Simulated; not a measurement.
# Unnamed-code run on a (101) slab of NiAl (cut from a parent of space group no. 221; 6 atoms in the cell): self-consistent single point

Method: PBE, PAW files (plane waves; the unnamed code).

Input:

Unnamed-code input:
```yaml
crystal:
  lattice:
    - [2.890000, 0.000000, 0.000000]
    - [0.000000, 4.087077, 0.000000]
    - [0.000000, 0.000000, 16.087100]
  atoms:
    - { symbol: Al, position: [0.504209, 0.433632, 0.372350] }
    - { symbol: Al, position: [0.478718, 0.933098, 0.500250] }
    - { symbol: Al, position: [0.506580, 0.439538, 0.628466] }
    - { symbol: Ni, position: [0.006656, 0.924294, 0.373310] }
    - { symbol: Ni, position: [-0.006542, 0.439575, 0.497350] }
    - { symbol: Ni, position: [0.010379, 0.920772, 0.628280] }
basis:
  ecutwfc: 420.0
kpoints:
  mp_grid: { grid: [15, 11, 1] }
hamiltonian:
  xc: pbe
  pseudopotentials: { paw: { folder: ./paw }, kind: paw }
scf:
  occupations: { method: fermi_dirac, width: 0.1 }
output:
  forces: true
  eigenvalues: true
  stress: true
```

The program printed (abridged):

```
WARN dft: RAYON_NUM_THREADS=1 ignored (pool sized by the plan → 1); use --threads N
Pseudopotentials: kind: paw
Pseudopotential: Al, paw, valence charge 3
Pseudopotential: Ni, paw, valence charge 18
Crystal: 6 atoms, lattice volume = 190.015 Å³
Basis set: ecut = 420 eV, 3721 PW (Γ), exchange–correlation on 40×60×216 points (8 copies of the dense FFT grid, shifted against one another)
Bands: 38, of which v1, the nominal top of the filled ones, is band 32 counted from 1 (31 counted from 0)
Symmetry: 1 space group operations
Space group: P1 (ITA 1), of the structure as read, at distance tolerance 5.7e-5 Å
k-points: 83 of 165 (time reversal used)
Initial density: superposition of atomic densities (neutral atoms: chi_scale 0, normalization atom)
Initial wavefunctions: pseudopotential atomic-orbital guess
Eigensolver: davidson
Functional: x = pbe(κ = 0.804, μ = 0.2195149727645171), c = pbe(β = 0.06672455060314922)
SCF iter   1: F=—  HF=-19137.359792 eV  |F-HF|=—  |Δ(HF+E_count)|=         —  Δρ=1.08e-1  dr2=2.73e1  ethr=3.10e-3  ⟨swp⟩=10.3  Hψ=16752  notcnv=0
all-band conjugate gradients solve this SCF's bands
preconditioner: auto → LDOS
SCF iter   2: F=—  HF=-19143.126125 eV  |F-HF|=—  |Δ(HF+E_count)|=    5.77e0  Δρ=2.87e-1  dr2=1.05e2  ethr=3.10e-3  ⟨swp⟩=5.5  Hψ=9280  notcnv=0  defer=11  recentre
SCF iter   3: F=—  HF=-19134.383600 eV  |F-HF|=—  |Δ(HF+E_count)|=    8.74e0  Δρ=7.43e-2  dr2=9.55e0  ethr=3.10e-3  ⟨swp⟩=5.1  Hψ=9733  notcnv=0  defer=4
SCF iter   4: F=—  HF=-19133.200395 eV  |F-HF|=—  |Δ(HF+E_count)|=    1.18e0  Δρ=1.38e-2  dr2=2.94e-1  ethr=3.10e-3  ⟨swp⟩=3.1  Hψ=5719  notcnv=0  defer=9
SCF iter   5: F=—  HF=-19133.189693 eV  |F-HF|=—  |Δ(HF+E_count)|=   1.07e-2  Δρ=2.62e-3  dr2=1.82e-2  ethr=4.67e-4  ⟨swp⟩=2.7  Hψ=5488  notcnv=0  defer=5
SCF iter   6: F=—  HF=-19133.197236 eV  |F-HF|=—  |Δ(HF+E_count)|=   7.54e-3  Δρ=1.49e-3  dr2=4.26e-3  ethr=2.89e-5  ⟨swp⟩=2.0  Hψ=5215  notcnv=0  defer=3
SCF iter   7: F=—  HF=-19133.197749 eV  |F-HF|=—  |Δ(HF+E_count)|=   5.13e-4  Δρ=7.10e-4  dr2=8.05e-4  ethr=6.77e-6  ⟨swp⟩=2.0  Hψ=4758  notcnv=0  defer=3
SCF iter   8: F=—  HF=-19133.197726 eV  |F-HF|=—  |Δ(HF+E_count)|=   2.32e-5  Δρ=1.15e-4  dr2=2.32e-5  ethr=1.28e-6  ⟨swp⟩=2.0  Hψ=4504  notcnv=0  defer=3
SCF iter   9: F=—  HF=-19133.197698 eV  |F-HF|=—  |Δ(HF+E_count)|=   2.76e-5  Δρ=1.28e-4  dr2=2.05e-5  ethr=3.68e-8  ⟨swp⟩=3.3  Hψ=7273  notcnv=0  defer=3
SCF iter  10: F=—  HF=-19133.197700 eV  |F-HF|=—  |Δ(HF+E_count)|=   1.73e-6  Δρ=5.07e-5  dr2=3.57e-6  ethr=3.25e-8  ⟨swp⟩=2.5  Hψ=4252  notcnv=0  defer=3
SCF iter  11: F=—  HF=-19133.197701 eV  |F-HF|=—  |Δ(HF+E_count)|=   6.14e-7  Δρ=9.81e-6  dr2=1.67e-7  ethr=5.67e-9  ⟨swp⟩=2.3  Hψ=4594  notcnv=0  defer=3
SCF iter  12: F=-19133.197701 eV  HF=-19133.197701 eV  |F-HF|=3.56e-8  |Δ(HF+E_count)|=   2.57e-8  Δρ=5.05e-6  dr2=3.87e-8  ethr=1.59e-10  ⟨swp⟩=9.5  Hψ=15730  notcnv=0
SCF 1 converged in 12 iterations: F = -19133.197701 eV  dr2 = 3.87e-8
SCF converged after 12 iterations
Free energy (F): -19133.197701 eV
Harris-Foulkes:  -19133.197701 eV  (|F-HF|=3.56e-8)
Internal energy: -19133.078635 eV  (E = F + TS)
E sigma→0 (E₀):  -19133.138168 eV
Entropy (-TS):   -0.119066 eV (-19.844 meV/atom)
Fermi energy:    2.258651 eV
--- Per-component energies (eV) ---
  E_band       = -1721.122875
  E_kinetic    = 1092.671195
  E_local      = -43967.550118  (includes V_loc(G=0)·N_el)
  E_nonlocal   = -322.244116
  E_hartree    = 21909.909071
  E_xc         = -450.700065
  E_vxc        = -522.913612  (∫ρ·V_xc dr)
  E_paw        = -6385.489025  (= ΣΔE_a)
  E_vpaw       = -1820.911942  (= ΣTr[D̂ρ^β])
  E_aug_tail   = 0.002662  (compensation charges beyond the density's cutoff)
  E_ewald      = 8990.321761
  E_smearing   = -0.119066  (= −TS)
  E_closure    = -0.000000  (closes the sum)
  Σ components = -19133.197701   (vs F -19133.197701, Δ=0.00e0)
--- Forces (eV/Å), atoms counted from 1 ---
  atom   1  Al    -0.04555654    -0.22391151    -0.54716575
  atom   2  Al     0.36827614     0.17428126     0.06405673
  atom   3  Al    -0.02639812    -0.46849387     0.27906210
  atom   4  Ni    -0.14489143     0.27063712     0.56231082
  atom   5  Ni     0.01309712    -0.23641663     0.30645891
  atom   6  Ni    -0.16452927     0.48392985    -0.66472589
  max |Σ_I F_I| component: 2.62e-5 eV/Å
--- Stress (GPa, compression-positive) ---
       -4.084193       0.007629      -0.003631
        0.007629      -2.800757      -0.042631
       -0.003631      -0.042631      -0.699125
  P = ⅓ Tr σ = -2.5280 GPa (-25.280 kbar)
  The stress holds the Pulay correction. Without it, at fixed plane waves, as pw.x and ABINIT print it: P = -2.5496 GPa
--- Band table (eV; the first three rows and the last of 83) ---
  k-point 0: bands = ["-100.9810", "-100.6434", "-100.6381", "-61.4016", "-61.3974", "-61.3800", "-61.1660", "-61.1568", "-61.0529", "-61.0442", "-60.9479", "-60.9316", "-7.8874", "-5.7557", "-3.2925", "-1.1561", "-0.7333", "-0.5165", "-0.4799", [...]
  k-point 1: bands = ["-100.9810", "-100.6434", "-100.6381", "-61.4016", "-61.3974", "-61.3800", "-61.1660", "-61.1569", "-61.0529", "-61.0442", "-60.9479", "-60.9316", "-7.8126", "-5.6837", "-3.2571", "-1.5176", "-0.8963", "-0.5428", "-0.3938", [...]
  k-point 2: bands = ["-100.9810", "-100.6434", "-100.6381", "-61.4016", "-61.3974", "-61.3800", "-61.1660", "-61.1569", "-61.0529", "-61.0442", "-60.9479", "-60.9316", "-7.5893", "-5.4695", "-3.2434", "-2.1371", "-1.2782", "-0.5331", "-0.2909", [...]
  k-point 82: bands = ["-100.9797", "-100.6421", "-100.6367", "-61.4229", "-61.3956", "-61.3783", "-61.1643", "-61.1552", "-61.0735", "-61.0648", "-60.9463", "-60.9300", "-4.1974", "-3.1825", "-2.6831", "-1.6523", "-1.4234", "-1.2948", "-0.4585", [...]
```

The run converged in 12 iterations.

The starting cell has typed, rounded lattice constants, without a prior relaxation at this level. The slab is cut from that crystal, and its faces are unrelaxed. Its atoms were displaced at random. Spin polarisation is off.

Cost on one core of a shared machine: roughly 30 s.
